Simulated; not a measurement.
Consider a (11-20) superlattice of 1 layers of AlN and 3 of GaN (both in the wurtzite type), in-plane lattice that of AlN; the cell holds Al2N8Ga6.

Calculation: PBE (plane waves to 420 eV, PAW). No spin–orbit coupling; PBE gaps are too small against experiment. Its k-point mesh 5×5×4, Fermi–Dirac width 0.01 eV.

Task: Predict its period and gap.

Result: 
| Property | Result |
|---|---|
| period | 6.51 Å |
| in-plane lattice vector | 5.422 Å |
| strain of bulk GaN held on this lattice, in plane and along the normal | -2.73 and -4.30 %, then +2.47 % |
| PBE gap of the superlattice over the mesh and listed points off it | 2.44 eV |
